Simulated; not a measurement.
# Several settings converged on a (001) slab of GaSe (cut from a parent of space group no. 194; 8 atoms in the cell)

```yaml
crystal:
  lattice:
    - [3.75371, 0.00000, 0.00000]
    - [-1.87685, 3.25081, 0.00000]
    - [0.00000, 0.00000, 28.01400]
  atoms:
    - { symbol: Ga, position: [0.33333, 0.66667, 0.75013] }
    - { symbol: Ga, position: [0.66667, 0.33333, 0.54335] }
    - { symbol: Ga, position: [0.66667, 0.33333, 0.45665] }
    - { symbol: Ga, position: [0.33333, 0.66667, 0.24988] }
    - { symbol: Se, position: [0.33333, 0.66667, 0.41555] }
    - { symbol: Se, position: [0.66667, 0.33333, 0.29096] }
    - { symbol: Se, position: [0.66667, 0.33333, 0.70903] }
    - { symbol: Se, position: [0.33333, 0.66667, 0.58444] }
```

Base method: PBE (plane waves, PAW).

Base settings: basis.ecutwfc = 420 eV; kpoints.mp_grid.grid = 7 7 1; hamiltonian.xc = pbe; hamiltonian.pseudopotentials = {kind: paw} (the program's default PAW files); scf.occupations.method = fermi_dirac; scf.occupations.width = 0.05 eV.

The count of work is k-points × plane waves × bands × iterations; it is no time. Core times come from one kind of shared machine, to one figure; runs under 30 s give none.

**The vacuum**

The mesh stays at the base's, so the ladder's end is converged at best in this setting alone.

Only quantities that move along the ladder and can be compared are tabulated.

| vacuum between outermost atoms (Å) | free energy less the last step's (meV/atom) | largest difference of a force vector from the last step's (eV/Å) | count of work / last |
|---|---|---|---|
| 3.0 | -226.54 | 1.292 | 0.28 |
| 4.0 | -73.47 | 0.893 | 0.30 |
| 5.0 | -11.93 | 0.189 | 0.43 |
| 6.0 | -1.44 | 0.025 | 0.45 |
| 7.0 | -0.06 | 0.003 | 0.48 |
| 8.0 | 0.05 | 0.001 | 0.54 |
| 10.0 | 0.01 | 0.000 | 0.60 |
| 12.0 | 0.01 | 0.000 | 0.64 |
| 14.0 | 0.00 | 0.000 | 0.70 |
| 17.0 | 0.00 | 0.000 | 0.77 |
| 20.0 | 0.01 | 0.001 | 0.84 |
| 25.0 | 0.00 | 0.001 | 0.97 |
| 30.0 | 0.00 | 0.000 | 1.0 |

Smallest vacuum between outermost atoms (Å) that holds the forces within 0.02 eV/Å of the last step, with all finer ones: 7.0; the step before is off by 0.025 eV/Å.

Smallest vacuum between outermost atoms (Å) that holds the free energy within 2 meV/atom of the last step, with all finer ones: 6.0; the step before is off by 12 meV/atom.

**The k-point mesh**

Only quantities that move along the ladder and can be compared are tabulated.

```tsv
kpoints.mp_grid.grid	free energy less the last step's (meV/atom)	largest difference of a force vector from the last step's (eV/Å)	count of work / last	core time / last (rough)
2 2 1	457.68	0.082	0.031	–
3 3 1	133.36	0.110	0.046	–
4 4 1	25.79	0.027	0.052	–
5 5 1	3.12	0.048	0.054	–
6 6 1	3.86	0.006	0.10	–
7 7 1	1.08	0.004	0.11	–
9 9 1	0.34	0.001	0.17	–
10 10 1	0.20	0.003	0.20	–
12 12 1	0.04	0.000	0.27	0.3
14 14 1	-0.04	0.001	0.34	0.3
16 16 1	0.01	0.000	0.43	0.5
19 19 1	0.00	0.000	0.57	0.5
22 22 1	0.00	0.000	0.74	0.9
26 26 1	0.00	0.000	1.0	1
```

Coarsest kpoints.mp_grid.grid that holds the free energy within 1 meV/atom of the last step, with all finer ones: 9 9 1, at 0.17 of the last step's count of work; the step before is off by 1.1 meV/atom.

Coarsest kpoints.mp_grid.grid that holds the forces within 0.005 eV/Å of the last step, with all finer ones: 7 7 1, at 0.11 of the last step's count of work; the step before is off by 0.006 eV/Å.

**The plane-wave cutoff**

The mesh stays at the base's, so the ladder's end is converged at best in this setting alone.

Only quantities that move along the ladder and can be compared are tabulated.

```csv
basis.ecutwfc,free energy less the last step's (meV/atom),largest difference of a force vector from the last step's (eV/Å),count of work / last
210 eV,4007.56,0.063,0.14
250 eV,828.31,0.099,0.18
295 eV,94.73,0.012,0.21
355 eV,3.85,0.003,0.27
420 eV,1.12,0.000,0.36
505 eV,0.22,0.000,0.50
630 eV,0.05,0.000,0.65
840 eV,0.00,0.000,1.0
```

Coarsest basis.ecutwfc that holds the forces within 0.005 eV/Å of the last step, with all finer ones: 355 eV, at 0.27 of the last step's count of work; the step before is off by 0.012 eV/Å.

Coarsest basis.ecutwfc that holds the free energy within 1 meV/atom of the last step, with all finer ones: 505 eV; the step before is off by 1.1 meV/atom.

On the base run: the starting cell comes from a database of computed structures (which also holds hypothetical and non-ambient phases and stackings), without a prior relaxation at this level. The slab is cut from that crystal through the Ga–Ga bonds, not along the van der Waals gap where GaSe cleaves, so both faces end in Ga atoms with broken bonds, which can bind to the next image across a thin vacuum. The faces are unrelaxed. Its lattice was rescaled by up to half a per cent. Spin polarisation is off, though cut faces can carry moments; the slab shows no gap.

Keys are those of the program.
